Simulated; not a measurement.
For AlB2-type YGa₂, LDA (PAW) gives:

- lattice constant a: 4.122 Å
- c axis length: 3.981 Å

Problem. What does PBE (PAW) give for the same quantities?

Solution. 
- lattice constant a: 4.222 Å (goes up by 2.4 %)
- lattice parameter c: 4.103 Å (goes up by 3.1 %)

Changes are worked out from the printed values.

Unless a cell is named, each level is at its own relaxed cell (LDA 19.53, PBE 21.11 Å³/atom).

The program's density-functional and Hartree–Fock values are scalar-relativistic unless marked +SOC, with PAW data made under PBE.
